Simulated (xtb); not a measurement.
xtb 6.7.1, GFN2-xTB: Cr(O)(NtBu)(SH)2 (CC(C)(C)[N]=[Cr](=[O])([SH])[SH]), 20 atoms. The geometry is a generated start, not checked to be a minimum at this level.

```
Quantity                                                                                                        Value
------------------------  -------------------------------------------------------------------------------------------
method                                                                                                       GFN2-xTB
--acc                                                                                                     1 (default)
--etemp (K)                                                                                             300 (default)
detailed input (--input)  none: ANC optimiser, Lindh (1995) Hessian, microcycle=20, maxdispl=1.0, hlow=0.01 (default)
basis functions                                                                                                    65
valence electrons                                                                                                  56
```

```xyz
20

Cr    -0.0036     2.0166    -0.4316
O      1.3662     2.7367    -0.3770
N     -0.2427     0.4259    -0.1321
C      0.0440    -0.8896     0.1966
C      0.8207    -1.5156    -0.9802
C      0.9274    -0.8842     1.4612
C     -1.2550    -1.6720     0.4605
H      1.1145    -2.5325    -0.7341
H      0.1980    -1.5260    -1.8718
H      1.7085    -0.9160    -1.1807
H      1.2324    -1.8976     1.7089
H      1.8094    -0.2692     1.2814
H      0.3710    -0.4614     2.2954
H     -1.0160    -2.6942     0.7367
H     -1.8106    -1.2008     1.2682
H     -1.8761    -1.6765    -0.4317
S     -0.8356     2.2865    -2.5024
H     -0.2468     3.4493    -2.7868
S     -1.3877     2.9891     1.0488
H     -0.9182     4.2316     0.9706
```

Charge 0 and multiplicity 1 are set for this test and not shown to be the ground state.

The structure is relaxed from this start with --opt LEVEL for the levels crude, sloppy, loose, lax, normal, tight, vtight, extreme, once each. Up to the end of the extreme run atoms move by at most 0.16 Å along an axis.

**Question.** Which level is enough to come within 1 meV of the tightest end point?

**Answer.** normal: 6 cycles against 44, ending 0.69 meV above.

| level | cycles | energy above the extreme run (meV) | gradient norm (eV/Å) |
|---|---|---|---|
| crude | 1 | 2.6 | 0.13 |
| sloppy | 1 | 2.6 | 0.13 |
| loose | 1 | 2.6 | 0.13 |
| lax | 1 | 2.6 | 0.13 |
| normal | 6 | 0.69 | 0.031 |
| tight | 12 | 0.30 | 0.0066 |
| vtight | 22 | 0.15 | 0.0036 |
| extreme | 44 | — | 0.0025 |
